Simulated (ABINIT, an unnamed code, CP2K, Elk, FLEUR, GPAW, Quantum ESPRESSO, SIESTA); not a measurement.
**One structure in several programs: ZrS₂ (P-3m1, 3 atoms in the cell)**

Self-consistent single point, at a second geometry (lattice scaled by 0.98). First geometry:

```
CELL_PARAMETERS angstrom
      3.76484     0.00000     0.00000
     -1.88242     3.26045     0.00000
      0.00000     0.00000     6.16130
ATOMIC_POSITIONS crystal
  Zr 0.00000 0.00000 0.00000
  S  0.66667 0.33333 0.76209
  S  0.33333 0.66667 0.23791
```

Shared settings, as the unnamed code writes them: kpoints.mp_grid.grid = 8 8 5; scf.occupations.method = fixed. Potentials and cutoffs stand in the table.

```tsv
code	model	ΔF from the first geometry (meV/atom)	pressure (GPa)	largest force (eV/Å)	gap on the mesh (eV)	cutoff
unnamed code	PBE, PAW files	-17.7	0.62	0.063	1.053	default
ABINIT	PBE, PAW (JTH v2.0 PBE PAW)	-18.2	0.47	0.044	1.052	42 Ry
Quantum ESPRESSO	PBE, SSSP 1.1.2 efficiency (PBE) pseudopotentials	-18.4	0.54	0.054	1.056	40 Ry
Elk	PBE, all-electron FP-LAPW, Elk's shipped species files, APW+lo basis with extra local orbitals	-16.0	–	–	1.051	rgkmax 8
FLEUR	PBE, all-electron FLAPW (FLEUR), scalar-relativistic valence	-17.0	–	0.069	1.056	Kmax 4.5 1/bohr
GPAW	PBE, GPAW PAW datasets PBE (gpaw-data 1.0.1)	-19.6	0.25	0.033	1.053	550 eV
SIESTA	GGA PBE, numerical atomic orbitals DZP, PseudoDojo PBE standard norm-conserving potentials (rewritten from UPF to PSML)	-16.4	0.83	0.305	0.865	grid 300 Ry
CP2K	PBE, GPW, DZVP-MOLOPT-SR-GTH basis, GTH-PBE potentials (GTH_POTENTIALS)	-25.9	-0.29	0.042	1.032	grid 500 Ry
```

A dash marks a value that a program does not give, or that is left out as unsure.

Gaps are read on the mesh.

The spread over the programs that give each value: ΔF from the first geometry within 9.9 meV/atom; pressure within 1.12 GPa; largest force within 0.272 eV/Å; gap on the mesh within 0.191 eV.

SIESTA and CP2K use small atom-centred bases, whose incompleteness enters pressures, forces and empty levels differently from a plane-wave cutoff. Elk and FLEUR treat all electrons, but the usual bases taken here (sphere radii, linearisation, local orbitals, empty states) were not tested for convergence, so the values are no reference for the others. The unnamed code's pressure is given at a fixed set of plane waves, as the other plane-wave codes print theirs. In the gap, SIESTA (by 0.188) lies more than 0.12 eV from the median of the plane-wave programs. In the force vectors, SIESTA (by 0.255) lies more than 0.08 eV/Å from the median of the plane-wave programs.

The starting cell comes from a database of computed structures (which also holds hypothetical and non-ambient phases and stackings), without a prior relaxation at this level. Its lattice was rescaled by a random factor within 2.5 % of one. For this run, on top of that: lattice scaled by 0.98.

Keys are those of the unnamed code.
